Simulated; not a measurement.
Start of a relaxation of (GaAs)4/(ZnSe)4 zinc blende (110) superlattice on GaAs (the substrate's cell is 0.1 % off cubic on its mesh, so the two in-plane strains differ):

```yaml
crystal:
  lattice:
    - [4.06417, 0.00000, 0.00000]
    - [0.00000, 5.74176, 0.00000]
    - [0.00000, 0.00000, 16.23264]
  atoms:
    - { symbol: Ga, position: [0.00000, 0.00000, 0.00000] }
    - { symbol: As, position: [0.50000, 0.25000, 0.00000] }
    - { symbol: Ga, position: [0.50000, 0.50000, 0.12519] }
    - { symbol: As, position: [0.00000, 0.75000, 0.12519] }
    - { symbol: Ga, position: [0.00000, 0.00000, 0.25037] }
    - { symbol: As, position: [0.50000, 0.25000, 0.25037] }
    - { symbol: Ga, position: [0.50000, 0.50000, 0.37555] }
    - { symbol: As, position: [0.00000, 0.75000, 0.37555] }
    - { symbol: Zn, position: [0.00000, 0.00000, 0.50055] }
    - { symbol: Se, position: [0.50000, 0.25000, 0.50055] }
    - { symbol: Zn, position: [0.50000, 0.50000, 0.62537] }
    - { symbol: Se, position: [0.00000, 0.75000, 0.62537] }
    - { symbol: Zn, position: [0.00000, 0.00000, 0.75019] }
    - { symbol: Se, position: [0.50000, 0.25000, 0.75019] }
    - { symbol: Zn, position: [0.50000, 0.50000, 0.87500] }
    - { symbol: Se, position: [0.00000, 0.75000, 0.87500] }
```

Method: PBE (plane waves to 420 eV, PAW). Spin–orbit coupling is left out. Its k-point mesh 8×6×2, Fermi–Dirac width 0.01 eV.

Held fixed: cell quantities a, b, angles; free forces relaxed under 0.02 eV/Å.

Q: What does it relax into, and how much energy is released?

A: The energy falls by 0.076 eV, and the end has space group Pmn2_1, which the start had and the run cannot lower.

```yaml
crystal:
  lattice:
    - [4.06417, 0.00000, 0.00000]
    - [0.00000, 5.74176, 0.00000]
    - [0.00000, 0.00000, 16.24668]
  atoms:
    - { symbol: Ga, position: [0.00000, 0.00018, 0.00418] }
    - { symbol: As, position: [0.50000, 0.24491, 0.99879] }
    - { symbol: Ga, position: [0.50000, 0.48542, 0.12525] }
    - { symbol: As, position: [0.00000, 0.73591, 0.12492] }
    - { symbol: Ga, position: [0.00000, 0.98542, 0.25030] }
    - { symbol: As, position: [0.50000, 0.23591, 0.25064] }
    - { symbol: Ga, position: [0.50000, 0.50018, 0.37138] }
    - { symbol: As, position: [0.00000, 0.74491, 0.37676] }
    - { symbol: Zn, position: [0.00000, 0.00030, 0.49766] }
    - { symbol: Se, position: [0.50000, 0.25728, 0.50091] }
    - { symbol: Zn, position: [0.50000, 0.51374, 0.62521] }
    - { symbol: Se, position: [0.00000, 0.76226, 0.62616] }
    - { symbol: Zn, position: [0.00000, 0.01374, 0.75035] }
    - { symbol: Se, position: [0.50000, 0.26226, 0.74940] }
    - { symbol: Zn, position: [0.50000, 0.50030, 0.87789] }
    - { symbol: Se, position: [0.00000, 0.75728, 0.87465] }
```
